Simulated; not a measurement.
**CsSnI3, response to strain**

The reference is CsSnI$_{3}$ in the cubic perovskite structure (space group Pm-3m, No. 221; a = 6.2713 Å). Axes: x, y, z lie along the cube axes.

Strains are applied to the cell and any free atomic positions relax; under stress the whole cell relaxes.

Calculations: plane-wave PAW DFT at the PBE level (unnamed code 420 eV), no spin-orbit coupling.

Notes on the quantities. energy relative to the base: free energy F.

| variant | energy relative to the base | gap character | hole mass | space group |
|---|---|---|---|---|
| base | 0 meV/atom | direct at R | 0.048 mₑ (at R) | Pm-3m (No. 221) |
| isotropic strain +3.43 % | +19 meV/atom | direct at R | 0.097 mₑ (at R) | Pm-3m (No. 221) |
| tensor shear ε_xy = +1.63 % | ___ | direct at T | 0.048 mₑ (at T) | Cmmm (No. 65) |
| uniaxial stress, 0.5 GPa compression along x | +0.9 meV/atom | direct at A | 0.046 mₑ (at A) | P4/mmm (No. 123) |

Problem. Complete the table.

Solution. 
- tensor shear ε_xy = +1.63 %, energy relative to the base: +0.7 meV/atom

Spin-orbit coupling, missing from the scalar runs, can matter with I. Effective masses come from finite differences of ±0.01 Å⁻¹. Beyond what the load breaks, stability against distortions was not tested. Many cubic perovskites are stable only at high temperature; tilts and polar distortions were not tested. Labels are those of the standard path for the cell's own space group.
